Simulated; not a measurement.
**PBE against r2SCAN: MoSi2, tensor shear ε_yz = −1.36 %**

Consider MoSi2 (space group P6_222, No. 180; a = 4.613 Å, c = 6.609 Å; a cell from a computed database, its experimental status unchecked). Axes: x lies along a and z along c of the hexagonal cell.

(Cell as relaxed with PBE.)

Levels (PAW, earlier PAW set): PBE (420 eV, scalar-relativistic without spin-orbit coupling); r2SCAN (500 eV, no spin-orbit coupling).

Each level relaxes its own structure.

| base | PBE | r2SCAN |
|---|---|---|
| volume per atom | 13.54 Å³ | 13.30 Å³ |
| lattice parameter a | 4.613 Å | 4.585 Å |
| band gap | 0.06 eV | 0.16 eV |

Perturbation: a pure shear with ε_yz = ε_zy = -0.0136, atoms relaxed at fixed cell.

```tsv
quantity	PBE	r2SCAN
energy relative to the base (free energy F)	+4.4 meV/atom	(withheld)
band gap	zero	(withheld)
largest internal atomic displacement	0.013 Å	(withheld)
```

### Question
What does r2SCAN give?

### Answer

- energy relative to the base (free energy F), r2SCAN: +4.8 meV/atom
- band gap, r2SCAN: 0.13 eV
- largest internal atomic displacement, r2SCAN: 0.013 Å

PBE's energy relative to the base lies 0.4 meV/atom below r2SCAN's; they disagree on the band gap; the two agree on the largest internal atomic displacement. Neither level is exact; r2SCAN is the comparison here, not a measurement.

The cells carry an imposed strain or load. Stability against distortions was not tested. All final runs are without spin polarisation. Gaps under 0.05 eV, about the width of the smearing, are given as zero. The zero or small gap of MoSi2 can change with the level of theory.
